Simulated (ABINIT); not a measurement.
# A self-consistent single point of ScIn (P4/mmm, 2 atoms in the cell) with ABINIT

Level of theory: PBEsol, norm-conserving pseudopotentials (PseudoDojo nc-sr-04 PBEsol standard) (plane waves; ABINIT).

Input:

```
# ScIn, PseudoDojo nc-sr-04 PBEsol standard
pp_dirpath "./"
pseudos "Sc.upf, In.upf"
acell 3*1.0
rprim
         6.1305398894    0.0000000000    0.0000000000
         0.0000000000    6.1305398894    0.0000000000
         0.0000000000    0.0000000000    8.4039673447
natom 2
ntypat 2
znucl 21 49
typat 1 2
xred
         0.0000000000    0.0000000000    0.0000000000
         0.5000000000    0.5000000000    0.5000000000
ecut 39
nsppol 2
spinat
      0 0 1
      0 0 0
occopt 7
tsmear 0.2 eV
nband 18
kptopt 1
ngkpt 8 8 6
nshiftk 1
shiftk 0 0 0
nstep 100
tolvrs 1.0e-11
prtwf 0
prtden 0
enunit 1
```

Log, with long lists cut:

```
 Symmetries : space group P4/m m m (#123); Bravais tP (primitive tetrag.)

 -outvars: echo values of preprocessed input variables --------
            acell      1.0000000000E+00  1.0000000000E+00  1.0000000000E+00 Bohr
             ecut      3.90000000E+01 Hartree
           enunit           1
              ixc     -116133
         kptrlatt        8    0    0      0    8    0      0    0    6
          kptrlen      4.90443191E+01
            natom           2
            nband          18
            ngfft          36      36      48
             nkpt          60
           nspden           2
           nsppol           2
            nstep         100
             nsym          16
           ntypat           2
           occopt           7
            rprim      6.1305398894E+00  0.0000000000E+00  0.0000000000E+00
                       0.0000000000E+00  6.1305398894E+00  0.0000000000E+00
                       0.0000000000E+00  0.0000000000E+00  8.4039673447E+00
          spgroup         123
           spinat      0.0000000000E+00  0.0000000000E+00  1.0000000000E+00
                       0.0000000000E+00  0.0000000000E+00  0.0000000000E+00
           tolvrs      1.00000000E-11
           tsmear      7.34986508E-03 Hartree
            typat      1  2
             xred      0.0000000000E+00  0.0000000000E+00  0.0000000000E+00
                       5.0000000000E-01  5.0000000000E-01  5.0000000000E-01
            znucl       21.00000   49.00000

== DATASET  1 ==================================================================

 Real(R)+Recip(G) space primitive vectors, cartesian coordinates (Bohr,Bohr^-1):
 R(1)=  6.1305399  0.0000000  0.0000000  G(1)=  0.1631178  0.0000000  0.0000000
 R(2)=  0.0000000  6.1305399  0.0000000  G(2)=  0.0000000  0.1631178  0.0000000
 R(3)=  0.0000000  0.0000000  8.4039673  G(3)=  0.0000000  0.0000000  0.1189914
 Unit cell volume ucvol=  3.1585067E+02 bohr^3
 Angles (23,13,12)=  9.00000000E+01  9.00000000E+01  9.00000000E+01 degrees

 getcut: wavevector=  0.0000  0.0000  0.0000  ngfft=  36  36  48
         ecut(hartree)=     39.000   => boxcut(ratio)=   2.03170

12 -116133 2 -1 1642                          pspcod,pspxc,lmax,lloc,mmax
     nproj     2     2     2

12 -116133 2 -1 1940                          pspcod,pspxc,lmax,lloc,mmax
     nproj     2     2     2

   9.30471827E+02                                ecore*ucvol(ha*bohr**3)

_setup2: Arith. and geom. avg. npw (full set) are    3674.138    3674.122

--- !BeginCycle
solver: {iscf: 7, nstep: 100, nline: 4, wfoptalg: 0, }
tolerances: {tolvrs: 1.00E-11, }
...

     iter   Etot(hartree)     deltaE(h) residm    vres2    magn
 ETOT  1  -114.25037328954    -1.14E+02 5.52E-01 8.01E+01 0.303
 ETOT  2  -114.65056627153    -4.00E-01 1.67E-01 9.43E+01 0.375
 ETOT  3  -114.65863750719    -8.07E-03 3.50E-02 2.40E+00 0.306
 ETOT  4  -114.65882137850    -1.84E-04 1.85E-02 2.92E-01 0.305
 ETOT  5  -114.65884785157    -2.65E-05 1.45E-02 7.77E-02 0.293
 ETOT  6  -114.65885416266    -6.31E-06 7.99E-03 3.75E-03 0.292
   [... 5 lines left out ...]
 ETOT 12  -114.65885486102    -2.42E-09 1.79E-03 4.82E-07 0.286
 ETOT 13  -114.65885486121    -1.83E-10 1.10E-03 5.67E-08 0.285
 ETOT 14  -114.65885486123    -2.33E-11 1.89E-03 1.47E-09 0.285
 ETOT 15  -114.65885486123     7.11E-14 3.04E-03 1.31E-10 0.285
 ETOT 16  -114.65885486123    -1.19E-12 1.15E-03 9.83E-12 0.285

 At SCF step   16       vres2   =  9.83E-12 < tolvrs=  1.00E-11 =>converged.

 Cartesian components of stress tensor (hartree/bohr^3)
  sigma(1 1)=  1.57584209E-04  sigma(3 2)=  0.00000000E+00
  sigma(2 2)=  1.57584209E-04  sigma(3 1)=  0.00000000E+00
  sigma(3 3)=  1.97209513E-04  sigma(2 1)=  0.00000000E+00

 Integrated electronic and magnetization densities in atomic spheres:
 Radius=ratsph(iatom), smearing ratsm=  0.0000. Diff(up-dn)=approximate z local magnetic moment.
 Atom    Radius    up_density   dn_density  Total(up+dn)  Diff(up-dn)
    1   2.00000     4.295629     4.152234      8.447863     0.143396
    2   2.00000     4.953373     4.954575      9.907948    -0.001202
  Sum:              9.249002     9.106809     18.355811     0.142194
 Total magnetization (from the atomic spheres):             0.142194
 Total magnetization (exact up - dn):                       0.285394

 ----iterations are completed or convergence reached----

 reduced coordinates (array xred) for    2 atoms
       0.000000000000      0.000000000000      0.000000000000
       0.500000000000      0.500000000000      0.500000000000
 cartesian forces (eV/Angstrom) at end:
    1     -0.00000000000000    -0.00000000000000    -0.00000000000000
    2     -0.00000000000000    -0.00000000000000    -0.00000000000000
 frms,max,avg= 0.0000000E+00 0.0000000E+00   0.000E+00  0.000E+00  0.000E+00 e/A
 length scales=  1.000000000000  1.000000000000  1.000000000000 bohr
              =  0.529177208590  0.529177208590  0.529177208590 angstroms
 Fermi (or HOMO) energy (eV) =   7.57616   Average Vxc (eV)= -10.77774
 Eigenvalues (   eV  ) for nkpt=  60  k points, SPIN UP:
 kpt#   1, nband= 18, wtk=  0.00260, kpt=  0.0000  0.0000  0.0000 (reduced coord)
 -42.13426  -20.85566  -20.74144  -20.74144   -6.91576   -6.72427   -6.54730   -6.54730
  -6.48689   -0.89767    6.66121    7.25625    7.27111    9.87756    9.87756   10.57539
  12.76808   13.45861
 prteigrs : prtvol=0 or 1, do not print more k-points.

 Eigenvalues (   eV  ) for nkpt=  60  k points, SPIN DOWN:
 kpt#   1, nband= 18, wtk=  0.00260, kpt=  0.0000  0.0000  0.0000 (reduced coord)
 -41.96554  -20.76480  -20.52909  -20.52909   -6.91443   -6.72589   -6.54823   -6.54823
  -6.48818   -0.85021    6.89553    7.30261    7.75815    9.98902    9.98902   10.66673
  12.88730   13.48160
 prteigrs : prtvol=0 or 1, do not print more k-points.

--- !EnergyTerms
comment             : Components of total free energy in Hartree
kinetic             :  5.94356771747558E+01
hartree             :  2.31929897768073E+01
xc                  : -2.78561813010046E+01
Ewald energy        : -7.72141031349445E+01
psp_core            :  2.94592324226231E+00
local_psp           : -8.27313660062614E+01
non_local_psp       : -1.24305264126830E+01
internal            : -1.14657586661068E+02
'-kT*entropy'       : -1.26820016168300E-03
total_energy        : -1.14658854861230E+02
total_energy_eV     : -3.12002611257695E+03
band_energy         : -9.06922844862399E+00
...

-Cartesian components of stress tensor (GPa)         [Pressure= -5.0249E+00 GPa]
- sigma(1 1)=  4.63628672E+00  sigma(3 2)=  0.00000000E+00
- sigma(2 2)=  4.63628672E+00  sigma(3 1)=  0.00000000E+00
- sigma(3 3)=  5.80210322E+00  sigma(2 1)=  0.00000000E+00

 Calculation completed.
```

The run converged in 16 iterations.

The starting cell comes from a database of computed structures (which also holds hypothetical and non-ambient phases and stackings), without a prior relaxation at this level. Its lattice was rescaled by a random factor within 2.5 % of one. The moments shrank to a small part of their start, a low-spin state that need not be the lowest. With a pressure of about -5 GPa the cell is away from its equilibrium volume at this level.

Cost on one core of a shared machine: roughly 10 min.
